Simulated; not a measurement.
```
CELL_PARAMETERS angstrom
      8.21241     0.00000     0.00000
      0.00000     8.20809     0.00000
      0.00000     0.00000     8.20809
ATOMIC_POSITIONS crystal
  Sc 0.00000 0.00000 0.00000
  Zr 0.00000 0.00000 0.50000
  Sc 0.00000 0.50000 0.00000
  Zr 0.00000 0.50000 0.50000
  Sc 0.50000 0.00000 0.00000
  Sc 0.50000 0.00000 0.50000
  Zr 0.50000 0.50000 0.00000
  Zr 0.50000 0.50000 0.50000
  Al 0.25076 0.00000 0.24897
  Al 0.25076 0.00000 0.75103
  Al 0.24953 0.50000 0.24910
  Al 0.24953 0.50000 0.75090
  Al 0.74924 0.00000 0.24897
  Al 0.74924 0.00000 0.75103
  Al 0.75047 0.50000 0.24910
  Al 0.75047 0.50000 0.75090
  Al 0.00000 0.24967 0.24836
  Al 0.00000 0.24967 0.75164
  Al 0.00000 0.75033 0.24836
  Al 0.00000 0.75033 0.75164
  Al 0.50000 0.24836 0.24967
  Al 0.50000 0.24836 0.75033
  Al 0.50000 0.75164 0.24967
  Al 0.50000 0.75164 0.75033
  Al 0.24924 0.24897 0.00000
  Al 0.25047 0.24910 0.50000
  Al 0.24924 0.75103 0.00000
  Al 0.25047 0.75090 0.50000
  Al 0.75076 0.24897 0.00000
  Al 0.74953 0.24910 0.50000
  Al 0.75076 0.75103 0.00000
  Al 0.74953 0.75090 0.50000
```

The mixing enthalpy is taken against the end members in the Cu3Au (L1_2) type type (which need not be the stable form of Al3Sc and Al3Zr), relaxed in the same cell and mesh.

All values below come from PBE (plane waves to 420 eV, PAW). Scalar-relativistic, without spin–orbit coupling. Its k-point mesh 4×4×4, Fermi–Dirac width 0.05 eV.

**Question.** Give the composition and order of this alloy cell, and its volume, bond lengths and mixing enthalpy.

**Answer.** A 32-atom cell of (Sc,Zr)Al3 started in the Cu3Au (L1_2) type structure, site fractions Sc 0.500, Zr 0.500, short-range order 0.00 in the first shell of the mixed sites (0 is random, a negative value favours unlike neighbours), space group P4_2/mmc at the end, an ordered arrangement that its symmetry holds.
```
Property                                                                                               Result
----------------------------------------------------------  -------------------------------------------------
volume per atom                                                                                      17.29 Å³
Al–Sc bonds                                                      2.896 Å on average, from 2.891 to 2.904 (48)
Al–Zr bonds                                                      2.909 Å on average, from 2.900 to 2.913 (48)
mixing enthalpy per site of the mixed sublattice                                                      -24 meV
departure of the mean lattice parameter from Vegard's line  under 0.15 %, inside the noise of the relaxations
```
